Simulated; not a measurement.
Start from MgTe in the zinc blende structure (space group F-43m, No. 216; a = 6.509 Å). Axes: x, y, z lie along the cube axes.

Structures relaxed with PBE, scalar-relativistic without spin-orbit coupling.

Base:

Simulated powder pattern, Cu Kα1, λ = 1.54056 Å (kinematic, ideal powder, no thermal factors, no anomalous dispersion; the 14 strongest lines at most, above 2 %, up to 2θ = 90°):

```
2θ (°)  I/Imax (%)    hkl
------  ----------  -----
23.65          100  (111)
27.38           31  (200)
39.11           55  (220)
46.22           49  (311)
48.40          8.5  (222)
56.50          9.3  (400)
62.10           20  (331)
63.90           11  (420)
70.86           19  (422)
75.89           15  (511)
84.04          5.9  (440)
88.87           15  (531)
```

After one change:

Simulated powder pattern, Cu Kα1, λ = 1.54056 Å (kinematic, ideal powder, no thermal factors, no anomalous dispersion; the 14 strongest lines at most, above 2 %, up to 2θ = 90°):

```
2θ (°)  I/Imax (%)
------  ----------
23.42          100
26.57           11
27.38           20
38.52           38
39.11           18
45.06           17
46.09           32
47.91          8.6
56.50          6.1
61.16           14
62.00          6.5
69.29          6.5
70.47           12
75.79          7.2
```

Question: What was done to the base?
(A) uniaxial strain ε_zz = −1.00 %
(B) uniaxial strain ε_zz = +3.00 %
(C) uniaxial strain ε_zz = +0.50 %
(D) uniaxial strain ε_zz = +2.50 %

Answer: B, uniaxial strain ε_zz = +3.00 %. Its volume per atom is 35.51 Å³ against 34.48 Å³, and its space group is I-4m2 (No. 119).

Stability against distortions was not tested.
